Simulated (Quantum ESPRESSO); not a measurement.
Output of a Quantum ESPRESSO run (abridged):

```
     file Co.pbe-n-rrkjus_psl.1.0.0.UPF: wavefunction(s)  3D renormalized

     Message from routine setup:
     using ibrav=0 with symmetry is DISCOURAGED, use correct ibrav instead
     G-vector sticks info
     --------------------
     sticks:   dense  smooth     PW     G-vecs:    dense   smooth      PW
     Sum        1891    1261    367                54097    29603    4645

     bravais-lattice index     =            0
     lattice parameter (alat)  =       9.1032  a.u.
     unit-cell volume          =     533.4123 (a.u.)^3
     number of atoms/cell      =            6
     number of atomic types    =            2
     number of electrons       =        60.00
     number of Kohn-Sham states=           36
     kinetic-energy cutoff     =      55.0000  Ry
     charge density cutoff     =     330.0000  Ry
     scf convergence threshold =      1.0E-10
     mixing beta               =       0.3000
     number of iterations used =            8  plain     mixing
     Exchange-correlation= PBESOL
                           (   1   4  10   8   0   0   0)

     crystal axes: (cart. coord. in units of alat)
               a(1) = (   0.000000   0.707107   0.707107 )
               a(2) = (   0.707107   0.000000   0.707107 )
               a(3) = (   0.707107   0.707107   0.000000 )

     reciprocal axes: (cart. coord. in units 2 pi/alat)
               b(1) = ( -0.707107  0.707107  0.707107 )
               b(2) = (  0.707107 -0.707107  0.707107 )
               b(3) = (  0.707107  0.707107 -0.707107 )

     ./Hf.pbe-spn-rrkjus_psl.1.0.0.UPF
     Pseudo is Ultrasoft + core correction, Zval = 12.0
     Using radial grid of 1271 points,  6 beta functions with:
     Q(r) pseudized with 0 coefficients

     ./Co.pbe-n-rrkjus_psl.1.0.0.UPF
     Pseudo is Ultrasoft + core correction, Zval =  9.0
     Using radial grid of 1193 points,  6 beta functions with:
     Q(r) pseudized with 0 coefficients

     atomic species   valence    mass     pseudopotential
     Hf               12.00   178.49000     Hf( 1.00)
     Co                9.00    58.93320     Co( 1.00)

     Starting magnetic structure
     atomic species   magnetization
     Hf              0.083
     Co              0.333

     48 Sym. Ops., with inversion, found (24 have fractional translation)

   Cartesian axes

     site n.     atom                  positions (alat units)
         1        Hf     tau(   1) = (   0.7071068   0.7071068   0.7071068  )
         2        Hf     tau(   2) = (   1.0606602   1.0606602   1.0606602  )
         3        Co     tau(   3) = (   0.1767767   0.1767767   0.1767767  )
         4        Co     tau(   4) = (   0.1767767   0.5303301   0.5303301  )
         5        Co     tau(   5) = (   0.5303301   0.5303301   0.1767767  )
         6        Co     tau(   6) = (   0.5303301   0.1767767   0.5303301  )

     number of k points=    20  Fermi-Dirac smearing, width (Ry)=  0.0073
                       cart. coord. in units 2pi/alat
        k(    1) = (   0.0000000   0.0000000   0.0000000), wk =   0.0029155
        k(    2) = (   0.1010153   0.1010153  -0.1010153), wk =   0.0233236
        k(    3) = (   0.2020305   0.2020305  -0.2020305), wk =   0.0233236
   [... 17 lines left out ...]

     Dense  grid:    54097 G-vectors     FFT dimensions: (  60,  60,  60)

     Smooth grid:    29603 G-vectors     FFT dimensions: (  48,  48,  48)

     Initial potential from superposition of free atoms

     starting charge      59.9951, renormalised to      60.0000

     Self-consistent Calculation

     iteration #  1     ecut=    55.00 Ry     beta= 0.30
     Davidson diagonalization with overlap
     ethr =  1.00E-02,  avg # of iterations =  2.0

     total energy              =    -552.22823161 Ry
     estimated scf accuracy    <       0.85880247 Ry

     total magnetization       =     4.85 Bohr mag/cell
     absolute magnetization    =     5.03 Bohr mag/cell

     iteration #  2     ecut=    55.00 Ry     beta= 0.30
     Davidson diagonalization with overlap
     ethr =  1.43E-03,  avg # of iterations =  3.7

     total energy              =    -552.25016654 Ry
     estimated scf accuracy    <       2.30897422 Ry

     total magnetization       =     6.84 Bohr mag/cell
     absolute magnetization    =     6.94 Bohr mag/cell

     iteration #  3     ecut=    55.00 Ry     beta= 0.30
     Davidson diagonalization with overlap
     ethr =  1.43E-03,  avg # of iterations =  2.0

     total energy              =    -552.49962982 Ry
     estimated scf accuracy    <       0.12091870 Ry

     total magnetization       =     4.70 Bohr mag/cell
     absolute magnetization    =     5.33 Bohr mag/cell

   [... 16 blocks of this kind left out ...]

     iteration # 20     ecut=    55.00 Ry     beta= 0.30
     Davidson diagonalization with overlap
     c_bands:  2 eigenvalues not converged
     ethr =  2.60E-12,  avg # of iterations = 12.7

     total energy              =    -552.55278636 Ry
     estimated scf accuracy    <          4.4E-10 Ry

     total magnetization       =     1.67 Bohr mag/cell
     absolute magnetization    =     2.31 Bohr mag/cell

     iteration # 21     ecut=    55.00 Ry     beta= 0.30
     Davidson diagonalization with overlap
     c_bands:  2 eigenvalues not converged
     ethr =  7.41E-13,  avg # of iterations = 13.0

     Magnetic moment per site  (integrated on atomic sphere of radius R)
     atom   1 (R=0.242)  charge=  9.6102  magn= -0.0803
     atom   2 (R=0.242)  charge=  9.6102  magn= -0.0803
     atom   3 (R=0.206)  charge=  7.5169  magn=  0.4949
     atom   4 (R=0.206)  charge=  7.5169  magn=  0.4949
     atom   5 (R=0.206)  charge=  7.5169  magn=  0.4949
     atom   6 (R=0.206)  charge=  7.5169  magn=  0.4949

     End of self-consistent calculation

 ------ SPIN UP ------------

          k = 0.0000 0.0000 0.0000 (  3695 PWs)   bands (ev):

   -45.5463 -45.4423 -14.4874 -14.4874 -14.4874 -14.0559 -14.0559 -14.0559
     7.2790  11.2000  11.7965  11.7965  11.7965  12.8920  12.8920  12.8920
    13.0413  13.0413  14.2430  14.2430  14.8800  14.8800  14.8800  15.0369
    15.0369  15.0575  15.0575  15.0575  15.2953  15.2953  15.2953  16.3558
    16.3558  16.3558  16.7451  17.4744

          k = 0.1010 0.1010-0.1010 (  3671 PWs)   bands (ev):

   -45.5424 -45.4461 -14.4966 -14.4966 -14.4855 -14.0603 -14.0461 -14.0461
     7.5425  11.2573  11.8068  11.8068  11.8594  12.6782  12.9016  12.9016
    13.0827  13.0827  14.1824  14.1824  14.5510  14.6586  14.6586  14.9882
    14.9882  15.0456  15.1186  15.1601  15.1601  15.5011  15.5011  15.9485
    16.3558  16.5214  16.5214  17.3810

   [... 18 blocks of this kind left out ...]

 ------ SPIN DOWN ----------

          k = 0.0000 0.0000 0.0000 (  3695 PWs)   bands (ev):

   -45.5816 -45.4770 -14.5400 -14.5400 -14.5400 -14.1057 -14.1057 -14.1057
     7.2696  11.5473  12.0617  12.0617  12.0617  13.2461  13.2461  13.2461
    13.4439  13.4439  14.1799  14.1799  15.2543  15.2543  15.2543  15.3507
    15.3507  15.3507  15.5608  15.5608  15.5830  15.5830  15.5830  16.7927
    16.9009  16.9009  16.9009  17.6609

          k = 0.1010 0.1010-0.1010 (  3671 PWs)   bands (ev):

   -45.5778 -45.4809 -14.5493 -14.5493 -14.5381 -14.1102 -14.0958 -14.0958
     7.5342  11.5872  12.0466  12.0466  12.1211  12.9976  13.2550  13.2550
    13.4839  13.4839  14.2546  14.2546  14.7615  14.9093  14.9093  15.3999
    15.4418  15.4418  15.5695  15.6214  15.6214  15.7850  15.7850  16.0692
    16.9009  16.9703  16.9703  17.5754

   [... 18 blocks of this kind left out ...]

     the Fermi energy is    15.9015 ev

!    total energy              =    -552.55278644 Ry
     estimated scf accuracy    <          6.6E-11 Ry
     smearing contrib. (-TS)   =      -0.01928128 Ry
     internal energy E=F+TS    =    -552.53350516 Ry

     The total energy is F=E-TS. E is the sum of the following terms:
     one-electron contribution =     -26.06710632 Ry
     hartree contribution      =      76.84940875 Ry
     xc contribution           =    -211.51023838 Ry
     ewald contribution        =    -391.80556921 Ry

     total magnetization       =     1.67 Bohr mag/cell
     absolute magnetization    =     2.31 Bohr mag/cell

     convergence has been achieved in  21 iterations

     Forces acting on atoms (cartesian axes, Ry/au):

     atom    1 type  1   force =    -0.00000000   -0.00000000   -0.00000000
   [... zero for the other atoms too ...]

     Total force =     0.000000     Total SCF correction =     0.000000

          total   stress  (Ry/bohr**3)                   (kbar)     P=      -46.25
  -0.00031442  -0.00000000  -0.00000000          -46.25       -0.00       -0.00
  -0.00000000  -0.00031442  -0.00000000           -0.00      -46.25       -0.00
  -0.00000000  -0.00000000  -0.00031442           -0.00       -0.00      -46.25

   JOB DONE.
```

Q: Write an input that gives this output.

A: Other spellings and defaults could give the same log, and not every line can be read from it. The input that was run (DFT, PBEsol, plane waves, PSlibrary ultrasoft (PBE) pseudopotentials):

```fortran
&control
  calculation = 'scf'
  prefix = 'HfCo2'
  outdir = './work'
  pseudo_dir = './'
  tprnfor = .true.
  tstress = .true.
/
&system
  ibrav = 0
  nat = 6
  ntyp = 2
  ecutwfc = 55
  ecutrho = 330
  occupations = 'smearing'
  smearing = 'fd'
  degauss = 0.0073499
  nspin = 2
  starting_magnetization(1) = 0.083
  starting_magnetization(2) = 0.333
  input_dft = 'pbesol'
/
&electrons
  conv_thr = 1.0d-10
  mixing_beta = 0.3
/
ATOMIC_SPECIES
Hf   178.4900  Hf.pbe-spn-rrkjus_psl.1.0.0.UPF
Co    58.9332  Co.pbe-n-rrkjus_psl.1.0.0.UPF
ATOMIC_POSITIONS alat
Hf    0.707106781    0.707106781    0.707106781
Hf    1.060660172    1.060660172    1.060660172
Co    0.176776695    0.176776695    0.176776695
Co    0.176776695    0.530330086    0.530330086
Co    0.530330086    0.530330086    0.176776695
Co    0.530330086    0.176776695    0.530330086
K_POINTS automatic
7 7 7  0 0 0
CELL_PARAMETERS bohr
   0.000000000     6.436913627     6.436913627
   6.436913627     0.000000000     6.436913627
   6.436913627     6.436913627     0.000000000
```

The starting cell comes from a database of computed structures (which also holds hypothetical and non-ambient phases and stackings), without a prior relaxation at this level. Its lattice was rescaled by a random factor within 2.5 % of one. Spin-orbit coupling is off. The moments shrank to a small part of their start, a low-spin state that need not be the lowest. With a pressure of about -5 GPa the cell is away from its equilibrium volume at this level.
